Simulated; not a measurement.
Thickness series in CsBr

Consider CsBr in the CsCl type structure (space group Pm-3m, No. 221; a = 4.389 Å). Axes: x, y, z lie along the cube axes.

Free-standing slabs (2 atom(s) a layer) normal to [110] with 15 Å of vacuum; in-plane cell held at bulk.

Calculations: PBE, without spin-orbit coupling.

Notes on the quantities. excess energy per area of both faces: slab less bulk energy over the cell's area: twice a surface energy.

```csv
change,excess energy per area of both faces,band gap,thickness between the outermost nuclei
base,–,4.26 eV,–
1 layer,–,[?],–
2 layers,[?],[?],3.00 Å
3 layers,0.25 J/m²,[?],6.13 Å
4 layers,0.25 J/m²,3.81 eV,9.23 Å
5 layers,0.25 J/m²,3.81 eV,12.34 Å
6 layers,0.25 J/m²,3.83 eV,15.44 Å
7 layers,0.25 J/m²,3.83 eV,18.55 Å
```

Fill in the withheld entries from the trend.


- 1 layer, band gap: 3.09 eV
- 2 layers, excess energy per area of both faces: 0.24 J/m²
- 2 layers, band gap: 3.85 eV
- 3 layers, band gap: 3.73 eV

Slab and bulk use different k-meshes, which limits the precision of the excess energy. No phonon test of stability was made.
